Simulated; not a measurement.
**Input and output of a self-consistent single point for HgF₂ (I4mm, 3 atoms in the cell) (unnamed code)**

Method: PBEsol, default PAW files made with PBE (plane waves; the unnamed code).

Input:

Unnamed-code input:
```yaml
crystal:
  lattice:
    - [0.00000000, 2.79207100, 2.79207100]
    - [2.79207100, 0.00000000, 2.79207100]
    - [2.79207100, 2.79207100, 0.00000000]
  atoms:
    - { symbol: Hg, position: [0.00895400, 0.00895400, -0.00895400] }
    - { symbol: F, position: [0.75000000, 0.75000000, 0.75000000] }
    - { symbol: F, position: [0.25000000, 0.25000000, 0.25000000] }
basis:
  ecutwfc: 420.0 eV
kpoints:
  mp_grid: { grid: [8, 8, 8] }
hamiltonian:
  xc: pbesol
  pseudopotentials: { kind: paw }
scf:
  occupations: { method: fixed }
output:
  forces: true
  eigenvalues: true
  stress: true
```

Output, abridged:

```
WARN dft: RAYON_NUM_THREADS=1 ignored (pool sized by the plan → 1); use --threads N
Pseudopotentials: kind: paw
Pseudopotential: Hg, paw, valence charge 20
Pseudopotential: F, paw, valence charge 7
Crystal: 3 atoms, lattice volume = 43.532 Å³
Basis set: ecut = 420 eV, 869 PW (Γ), exchange–correlation on 54×54×54 points (8 copies of the dense FFT grid, shifted against one another)
Bands: 21, of which v1, the nominal top of the filled ones, is band 17 counted from 1 (16 counted from 0)
Symmetry: 8 space group operations
Space group: I4mm (ITA 107), of the structure as read, at distance tolerance 3.5e-5 Å
k-points: 59 of 512 (time reversal used)
PAW frozen core: Hg, regenerated for the run's functional, and the local potential with it
PAW frozen core: F, regenerated for the run's functional, and the local potential with it
Initial density: superposition of atomic densities (neutral atoms: chi_scale 0, normalization atom), corrected by the library's trained network
Initial wavefunctions: pseudopotential atomic-orbital guess
Eigensolver: davidson
Functional: x = pbesol(κ = 0.804, μ = 0.12345679012345678), c = pbesol(β = 0.046)
SCF iter   1: F=—  HF=-15267.532125 eV  |F-HF|=—  |Δ(HF+E_count)|=         —  Δρ=1.66e-2  dr2=7.95e-2  ethr=1.77e-3  ⟨swp⟩=4.7  Hψ=4521  notcnv=0  defer=113
all-band conjugate gradients solve this SCF's bands
preconditioner: auto → none
SCF iter   2: F=—  HF=-15267.520072 eV  |F-HF|=—  |Δ(HF+E_count)|=   1.21e-2  Δρ=1.02e-2  dr2=3.03e-2  ethr=2.34e-4  ⟨swp⟩=2.0  Hψ=2600  notcnv=0  defer=114
SCF iter   3: F=—  HF=-15267.511676 eV  |F-HF|=—  |Δ(HF+E_count)|=   8.40e-3  Δρ=8.93e-4  dr2=1.96e-4  ethr=8.91e-5  ⟨swp⟩=2.1  Hψ=2049  notcnv=0  defer=116
SCF iter   4: F=—  HF=-15267.511679 eV  |F-HF|=—  |Δ(HF+E_count)|=   3.39e-6  Δρ=3.51e-4  dr2=1.76e-5  ethr=5.76e-7  ⟨swp⟩=2.4  Hψ=2037  notcnv=0  defer=98
SCF iter   5: F=—  HF=-15267.511671 eV  |F-HF|=—  |Δ(HF+E_count)|=   8.44e-6  Δρ=2.28e-5  dr2=1.23e-7  ethr=5.16e-8  ⟨swp⟩=2.7  Hψ=2284  notcnv=0  defer=2
SCF iter   6: F=-15267.511671 eV  HF=-15267.511671 eV  |F-HF|=6.09e-9  |Δ(HF+E_count)|=   5.91e-8  Δρ=4.66e-6  dr2=3.75e-9  ethr=2.94e-10  ⟨swp⟩=6.1  Hψ=5212  notcnv=0
SCF 1 converged in 6 iterations: F = -15267.511671 eV  dr2 = 3.75e-9
SCF converged after 6 iterations
Free energy (F): -15267.511671 eV
Harris-Foulkes:  -15267.511671 eV  (|F-HF|=6.09e-9)
Internal energy: -15267.511671 eV  (E = F + TS)
E sigma→0 (E₀):  -15267.511671 eV
Fermi energy:    6.410342 eV
--- Per-component energies (eV) ---
  E_band       = -501.249625
  E_kinetic    = 1010.249581
  E_local      = -3866.011754  (includes V_loc(G=0)·N_el)
  E_nonlocal   = 228.895295
  E_hartree    = 1579.049620
  E_xc         = -372.244140
  E_vxc        = -459.325622  (∫ρ·V_xc dr)
  E_paw        = -10187.754953  (= ΣΔE_a)
  E_vpaw       = -573.159766  (= ΣTr[D̂ρ^β])
  E_aug_tail   = 0.004735  (compensation charges beyond the density's cutoff)
  E_ewald      = -3660.113591
  E_core_change = 0.413537  (= ΣΔE_core)
  E_smearing   = -0.000000  (= −TS)
  E_closure    = 0.000000  (closes the sum)
  Σ components = -15267.511671   (vs F -15267.511671, Δ=0.00e0)
--- Forces (eV/Å), atoms counted from 1 ---
  atom   1  Hg     0.00000000     0.00000000    -0.17051843
  atom   2  F     -0.00000000    -0.00000000     0.08520725
  atom   3  F      0.00000000     0.00000000     0.08520725
  max |Σ_I F_I| component: 1.04e-4 eV/Å
--- Stress (GPa, compression-positive) ---
       -2.194725       0.000000       0.000000
        0.000000      -2.194725       0.000000
        0.000000       0.000000      -2.271999
  P = ⅓ Tr σ = -2.2205 GPa (-22.205 kbar)
  The stress holds the Pulay correction. Without it, at fixed plane waves, as pw.x and ABINIT print it: P = -2.8384 GPa
--- Band table (eV; the first three rows and the last of 59) ---
  k-point 0: bands = ["-104.8370", "-53.3099", "-53.3093", "-53.3093", "-14.4257", "-13.5436", "1.3836", "1.3836", "1.3897", "3.1666", "3.1789", "5.0231", "5.0231", "5.0388", "6.4068", "6.4068", "6.4103", "7.2120", "18.0348", "18.0447", "18.0447"]
  k-point 1: bands = ["-104.8370", "-53.3101", "-53.3095", "-53.3094", "-14.3836", "-13.5778", "1.4476", "1.4523", "1.5733", "3.1253", "3.1361", "4.4828", "4.9918", "5.0020", "6.1869", "6.3667", "6.3764", "7.9078", "17.1227", "18.2387", "18.2429"]
  k-point 2: bands = ["-104.8370", "-53.3106", "-53.3098", "-53.3095", "-14.2705", "-13.6700", "1.6141", "1.6169", "2.0726", "3.0775", "3.0845", "3.6870", "4.8257", "4.8303", "5.5537", "6.3126", "6.3182", "9.1831", "15.8455", "18.7406", "18.7442"]
  k-point 58: bands = ["-104.8370", "-53.3119", "-53.3101", "-53.3101", "-14.0312", "-13.8341", "1.2553", "2.6414", "2.6414", "3.3390", "3.3407", "3.3407", "3.4572", "3.8060", "5.4342", "6.2327", "6.2327", "11.4909", "14.8917", "17.9328", "19.1867"]
```

The run converged in 6 iterations.

The starting cell comes from a database of computed structures (which also holds hypothetical and non-ambient phases and stackings), without a prior relaxation at this level. Its lattice was rescaled by up to half a per cent. One atom was moved a little off its site on purpose. Spin-orbit coupling is off. The unnamed code's pressure includes its estimate of the finite-basis (Pulay) stress. Without the estimate this run gives -2.84 GPa.
